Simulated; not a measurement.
## A computed series for HgSe: response to strain

Take HgSe in the zinc blende structure (space group F-43m, No. 216) as the base.

```yaml
crystal:
  lattice:
    - [0.00000, 3.12999, 3.12999]
    - [3.12999, 0.00000, 3.12999]
    - [3.12999, 3.12999, 0.00000]
  atoms:
    - { symbol: Hg, position: [0.00000, 0.00000, 0.00000] }
    - { symbol: Se, position: [0.75000, 0.75000, 0.75000] }
```

Cartesian axes are those of the cell as printed.

Strains are applied to the cell and any free atomic positions relax.

All numbers come from plane-wave PAW DFT at the PBE level (unnamed code 420 eV), without spin-orbit coupling.

Notes on the quantities. energy relative to the base: free energy F; pressure: mean of the normal stresses, compression positive.

| variant | energy relative to the base | pressure | shortest interatomic distance |
|---|---|---|---|
| base | 0 meV/atom | 0.0 GPa | 2.711 Å |
| uniaxial strain ε_zz = −3.00 % | +4.6 meV/atom | 1.4 GPa | (withheld) |
| uniaxial strain ε_zz = −2.00 % | +2.0 meV/atom | 0.9 GPa | 2.693 Å |
| uniaxial strain ε_zz = −1.50 % | +1.1 meV/atom | 0.7 GPa | 2.697 Å |
| uniaxial strain ε_zz = −1.00 % | +0.5 meV/atom | 0.4 GPa | 2.702 Å |
| uniaxial strain ε_zz = −0.50 % | +0.1 meV/atom | 0.2 GPa | (withheld) |
| uniaxial strain ε_zz = +0.50 % | +0.1 meV/atom | -0.2 GPa | 2.715 Å |
| uniaxial strain ε_zz = +1.50 % | +1.1 meV/atom | (withheld) | 2.724 Å |
| uniaxial strain ε_zz = +2.50 % | +3.1 meV/atom | -1.0 GPa | 2.733 Å |
| uniaxial strain ε_zz = +3.00 % | (withheld) | -1.2 GPa | 2.738 Å |

Task: Fill in the withheld entries from the trend.

Result: 
- uniaxial strain ε_zz = −3.00 %, shortest interatomic distance: 2.684 Å
- uniaxial strain ε_zz = −0.50 %, shortest interatomic distance: 2.706 Å
- uniaxial strain ε_zz = +1.50 %, pressure: -0.6 GPa
- uniaxial strain ε_zz = +3.00 %, energy relative to the base: +4.4 meV/atom

No phonon test of stability was made. All final runs are without spin polarisation.
